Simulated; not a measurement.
## Carrier properties of monolayer HfS2

Data:

```
HfS2
1.0
    3.72522     0.00000     0.00000
   -1.86261     3.22614     0.00000
    0.00000     0.00000    18.93792
Hf S
1 2
Direct
  0.00000   0.00000   0.50000
  0.33333   0.66667   0.57458
  0.66667   0.33333   0.42542
```

Computed with PBE, rigid bands (plane waves, PAW, scalar-relativistic). Condition of this run: biaxial strain +2 %. How the cell was made: cell and atoms relaxed with PBE, then strained as said, with the atoms not relaxed again.

* **band gap**: 1.54 eV
* **electron conductivity mass (300 K, dilute)**: 0.50 mₑ
* **hole conductivity mass (300 K, dilute)**: 0.35 mₑ
* **effective density of states N_c (300 K)**: 2.9e13 cm⁻²
* **effective density of states N_v (300 K)**: 7.6e12 cm⁻²
* **Seebeck coefficient, n-type 1.9e12 cm⁻², 300 K**: -404 μV/K
* **Seebeck coefficient, p-type 1.9e12 cm⁻², 300 K**: 288 μV/K

Rigid bands; masses and Seebeck coefficients take one relaxation time τ for all states and one kind of carrier; polarons and phonon drag are left out. Spin-orbit coupling is left out; it would split the degenerate, mainly sulfur-p valence top at Γ and so change the hole values.

Model free-standing layer, not matched to a measured one here: monolayer HfS2.
